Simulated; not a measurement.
We look at the strain energy of Cd, cell A over cell B. The value is E(A) − E(B), in meV per atom.

A: Cd (hcp, P6₃/mmc), 2 atoms in the cell, strained: lattice held at the given values, k-point mesh 17×17×9 on the run's own vectors.
```
Cd
1.0
    3.11926     0.00000     0.00000
   -1.55963     2.70136     0.00000
    0.00000     0.00000     5.09376
Cd
2
Direct
  0.33333   0.66667   0.25000
  0.66667   0.33333   0.75000
```

B: Cd (hcp, P6₃/mmc), 2 atoms in the cell, strained: lattice held at the given values, k-point mesh 18×18×8 on the run's own vectors.
```yaml
crystal:
  lattice:
    - [2.98149, 0.00000, 0.00000]
    - [-1.49075, 2.58205, 0.00000]
    - [0.00000, 0.00000, 5.57539]
  atoms:
    - { symbol: Cd, position: [0.33333, 0.66667, 0.25000] }
    - { symbol: Cd, position: [0.66667, 0.33333, 0.75000] }
```

Plane-wave PAW calculations with the program, its PAW set soft_1, cutoff 420 eV. The structures are at rest with PBE, within the held lattices. Neutral cells; Fermi-Dirac smearing of at most 0.10 eV in the solids, energies taken to zero width. A dispersion term (D3(BJ), or D4 for r2SCAN) was computed beside these levels and is taken off wherever the name lacks it. No zero-point or thermal terms.

Problem. What value does PBE give?

Solution. 9 meV/atom for A less B, so Cd (hcp, P6₃/mmc) (B) lies lower.
